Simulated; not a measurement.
**A computed series for GaN: response to strain**

Start from GaN in the wurtzite structure (space group P6_3mc, No. 186; a = 3.1833 Å, c = 5.1839 Å). Axes: x lies along a and z along c of the hexagonal cell.

Strains are applied to the cell and any free atomic positions relax; under biaxial strain the out-of-plane vector relaxes too; under stress the whole cell relaxes.

All numbers come from r2SCAN, no spin-orbit coupling, earlier PAW set.

Notes on the quantities. pressure: mean of the normal stresses, compression positive.

| variant | electron mass | band gap | pressure | volume per atom |
|---|---|---|---|---|
| base | 0.17 mₑ along c, 0.19 mₑ across (at Γ) | 2.35 eV | 0.00 GPa | 11.37 Å³ |
| biaxial strain −3.37 %, plane normal [001], relaxed out of plane | ___ | 2.43 eV | ___ | 10.79 Å³ |
| biaxial strain −1.74 %, plane normal [001], relaxed out of plane | 0.17 mₑ out of plane, 0.20 mₑ in plane (at Γ) | 2.42 eV | 5.56 GPa | 11.07 Å³ |
| biaxial strain +0.79 %, plane normal [001], relaxed out of plane | 0.17 mₑ out of plane, 0.18 mₑ in plane (at Γ) | 2.27 eV | -2.30 GPa | 11.51 Å³ |
| biaxial strain +0.95 %, plane normal [001], relaxed out of plane | 0.17 mₑ out of plane, 0.18 mₑ in plane (at Γ) | 2.25 eV | -2.75 GPa | 11.54 Å³ |
| isotropic strain −0.87 % | 0.18 mₑ along c, 0.20 mₑ across (at Γ) | 2.53 eV | 5.44 GPa | 11.08 Å³ |
| isotropic strain −0.69 % | 0.18 mₑ along c, 0.20 mₑ across (at Γ) | 2.50 eV | ___ | 11.14 Å³ |
| uniaxial stress, 2 GPa tension along x | 0.17 mₑ along z, 0.19 mₑ across (at Γ) | ___ | – | 11.41 Å³ |
| uniaxial stress, 1 GPa compression along x | 0.17 mₑ along z, 0.19 mₑ across (at Γ) | 2.34 eV | – | 11.35 Å³ |
| tensor shear ε_xy = −2.34 % | 0.17 mₑ along z, 0.19 mₑ across (at Γ) | 2.20 eV | 0.01 GPa | 11.37 Å³ |

What belongs in the blanks?


- biaxial strain −3.37 %, plane normal [001], relaxed out of plane, electron mass: 0.17 mₑ out of plane, 0.22 mₑ in plane (at Γ)
- biaxial strain −3.37 %, plane normal [001], relaxed out of plane, pressure: 11.40 GPa
- isotropic strain −0.69 %, pressure: 4.26 GPa
- uniaxial stress, 2 GPa tension along x, band gap: 2.31 eV

Effective masses come from finite differences of ±0.01 Å⁻¹. Gaps are Kohn–Sham eigenvalue differences; semilocal functionals usually give less than the measured gap. Beyond what the load breaks, stability against distortions was not tested.
